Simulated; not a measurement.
# Pressure series in SiO2

Start from SiO2 (space group P6_222, No. 180).

```xyz
9
Lattice="5.0594 0.0000 0.0000 -2.5297 4.3816 0.0000 0.0000 0.0000 5.5408" Properties=species:S:1:pos:R:3 pbc="T T T"
Si    -1.2649     2.1908     3.6939
Si     2.5297     0.0000     0.0000
Si     1.2649     2.1908     1.8469
O      2.5297     2.5566     2.7704
O     -0.9493     3.4691     4.6173
O      1.5804     0.9125     0.9235
O      0.0000     1.8249     2.7704
O      3.4790     0.9125     4.6173
O      0.9493     3.4691     0.9235
```

This is β-quartz, the high-temperature form of quartz. Cell and atoms are relaxed at each pressure within this space group, so the distortion to α-quartz is shut out.

Level of theory: r2SCAN, spin-orbit coupling left out.

| change | density | smallest direct gap | gap character | band gap |
|---|---|---|---|---|
| base | 2.44 g/cm³ | 6.49 eV | indirect, k = (0, 0, 0.375) on the Γ–A line → Γ | 6.30 eV |
| pressure −2 GPa | 2.40 g/cm³ | 6.44 eV | indirect | 6.24 eV |
| pressure −1 GPa | 2.42 g/cm³ | 6.47 eV | indirect | 6.27 eV |
| pressure 0.9 GPa | (withheld) | (withheld) | indirect | (withheld) |
| pressure 2.1 GPa | 2.47 g/cm³ | 6.53 eV | indirect, k = (0, 0, 0.375) on the Γ–A line → Γ | 6.35 eV |
| pressure 22.5 GPa | 2.80 g/cm³ | 6.43 eV | indirect, k = (0, 0, 1/3) in the run's primitive reciprocal basis → Γ | 6.42 eV |
| pressure 30 GPa | 2.95 g/cm³ | – | direct at Γ | 6.10 eV |

Task: Complete the table.

Result: 
- pressure 0.9 GPa, density: 2.45 g/cm³
- pressure 0.9 GPa, smallest direct gap: 6.51 eV
- pressure 0.9 GPa, band gap: 6.32 eV

Load acts through the strain it causes; cell and atoms are relaxed under it. No phonon test of stability was made. No other phases were tried under pressure.
